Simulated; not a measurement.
**K2S, response to strain**

Start from K$_{2}$S in the anti-fluorite structure (space group Fm-3m, No. 225; a = 7.336 Å). Axes: x, y, z lie along the cube axes.

Strains are applied to the cell and any free atomic positions relax.

Computed with PBEsol, PAW, 420 eV (without spin-orbit coupling).

Notes on the quantities. energy relative to the base: free energy F.

```json
[
 {"variant": "base", "band gap": "2.35 eV", "energy relative to the base": "0 meV/atom", "shortest interatomic distance": "3.177 Å", "smallest direct gap": "2.58 eV"},
 {"variant": "tensor shear ε_xy = +1.71 %", "band gap": "2.32 eV", "energy relative to the base": "+1.1 meV/atom", "shortest interatomic distance": "3.153 Å", "smallest direct gap": "2.54 eV"},
 {"variant": "tensor shear ε_xy = +0.57 %", "band gap": "2.34 eV", "energy relative to the base": "+0.1 meV/atom", "shortest interatomic distance": "3.169 Å", "smallest direct gap": "2.57 eV"},
 {"variant": "tensor shear ε_xy = +2.00 %", "band gap": "2.31 eV", "energy relative to the base": "+1.5 meV/atom", "shortest interatomic distance": "3.149 Å", "smallest direct gap": "2.54 eV"},
 {"variant": "tensor shear ε_xy = +1.14 %", "band gap": "2.33 eV", "energy relative to the base": "+0.5 meV/atom", "shortest interatomic distance": "3.161 Å", "smallest direct gap": "2.55 eV"},
 {"variant": "tensor shear ε_xy = +0.29 %", "band gap": "2.34 eV", "energy relative to the base": "0.0 meV/atom", "shortest interatomic distance": "3.172 Å", "smallest direct gap": "2.57 eV"},
 {"variant": "tensor shear ε_xy = +0.86 %", "band gap": "2.33 eV", "energy relative to the base": "+0.3 meV/atom", "shortest interatomic distance": "3.165 Å", "smallest direct gap": "2.56 eV"},
 {"variant": "tensor shear ε_xy = +1.43 %", "band gap": "2.32 eV", "energy relative to the base": "+0.8 meV/atom", "shortest interatomic distance": "3.157 Å", "smallest direct gap": "2.55 eV"}
]
```

No phonon test of stability was made.
